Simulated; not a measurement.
Starting structure for H2O on the (110) surface of silicon (H on every dangling bond; a constructed slab, bottom: 2 Si), one in a cell of 42 Å², started at the site 'hollow H-H-H #2'.

```
CELL_PARAMETERS angstrom
      7.73575     0.00000     0.00000
      0.00000     5.47000     0.00000
      0.00000     0.00000    31.50000
ATOMIC_POSITIONS crystal
  Si 0.25441 0.49780 0.34731
  Si 0.75441 0.49780 0.34731
  Si 0.00440 0.25284 0.34730
  Si 0.50440 0.25284 0.34730
  Si 0.00478 0.00013 0.40804
  Si 0.50478 0.00013 0.40804
  Si 0.25478 0.75047 0.40805
  Si 0.75478 0.75047 0.40805
  Si 0.25501 0.50022 0.46934
  Si 0.75501 0.50022 0.46934
  Si 0.00501 0.25039 0.46933
  Si 0.50501 0.25039 0.46933
  Si 0.00501 0.00022 0.53066
  Si 0.50501 0.00022 0.53066
  Si 0.25501 0.75039 0.53067
  Si 0.75501 0.75039 0.53067
  Si 0.25478 0.50013 0.59196
  Si 0.75478 0.50013 0.59196
  Si 0.00478 0.25047 0.59195
  Si 0.50478 0.25047 0.59195
  Si 0.00441 0.99780 0.65268
  Si 0.50441 0.99780 0.65268
  Si 0.25440 0.75284 0.65270
  Si 0.75440 0.75284 0.65270
  H  0.25457 0.65600 0.30831
  H  0.75457 0.65600 0.30831
  H  0.00453 0.09475 0.30829
  H  0.50453 0.09475 0.30829
  H  0.00457 0.15600 0.69169
  H  0.50457 0.15600 0.69169
  H  0.25453 0.59476 0.69171
  H  0.75453 0.59476 0.69171
  O  0.00453 0.76402 0.72917
  H  0.08209 0.90478 0.73393
  H  0.08209 0.62325 0.73393
```

Method: PBE with D3(BJ) dispersion (plane waves to 420 eV, PAW).

Slab: 35 atoms, 12.1 Å thick at the start with caps and adatoms under the adsorbate (thin: gaps and levels are the slab's own); k 3x4x1, smearing 0.01 eV, dipole-corrected; 16 atoms held, the rest relaxed; no symmetry held; no spin, no spin-orbit, no U. Held atoms (counted from 1): 1, 2, 3, 4, 5, 6, 7, 8, 9, 10, 11, 12, 25, 26, 27, 28.

Which atoms move most when this structure relaxes, how far, and what energy is gained?

the energy falls by 0.35 eV. At the end no host atom lies within bonding distance. In D3-corrected PBE it is, or lies within 0.03 eV of, the lowest of the starts that converged. Moves over a fifth of the largest (Å, atoms counted from 1):

```csv
atom,Δx,Δy,Δz
H34,-0.45,-0.44,1.09
O33,0.03,-0.53,0.81
H35,0.20,0.17,0.06
```

Path of the relaxation:

| step | E − E_final (eV) | largest force component (eV/Å) |
|---|---|---|
| 1 | 0.350 | 1.047 |
| 3 | 0.120 | 1.504 |
| 6 | 0.022 | 0.086 |
| 9 | 0.013 | 0.502 |
| 13 | 0.001 | 0.068 |
| 15 | 0.000 | 0.022 |
| 18 | 0.000 | 0.027 |
| 20 | 0.000 | 0.018 |
